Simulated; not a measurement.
# A computed series for MgTe: response to strain

The reference is MgTe in the wurtzite structure (space group P6_3mc, No. 186).

```
MgTe
1.0
    4.56143     0.00000     0.00000
   -2.28071     3.95031     0.00000
    0.00000     0.00000     7.41192
Mg Te
2 2
Direct
  0.33333   0.66667   0.99959
  0.66667   0.33333   0.49959
  0.33333   0.66667   0.37641
  0.66667   0.33333   0.87641
```

Cartesian axes are those of the cell as printed.

Strains are applied to the cell and any free atomic positions relax.

Computed with Kohn–Sham DFT with the PBEsol functional, run with PAW and 420 eV plane waves, spin-orbit coupling left out.

Notes on the quantities. pressure: mean of the normal stresses, compression positive.

| change | shortest interatomic distance | pressure | band gap |
|---|---|---|---|
| base | 2.787 Å | -0.01 GPa | 2.39 eV |
| uniaxial strain ε_zz = +0.60 % | 2.792 Å | -0.22 GPa | 2.36 eV |
| uniaxial strain ε_zz = +1.20 % | 2.797 Å | -0.43 GPa | 2.32 eV |
| uniaxial strain ε_zz = +1.80 % | 2.802 Å | -0.63 GPa | 2.28 eV |
| uniaxial strain ε_zz = +2.40 % | 2.806 Å | -0.83 GPa | 2.24 eV |
| uniaxial strain ε_zz = +3.00 % | 2.811 Å | -1.02 GPa | 2.19 eV |

With Te present, leaving out spin-orbit coupling can change the band edges. Gaps are read on the SCF mesh and a high-symmetry path. No phonon test of stability was made.
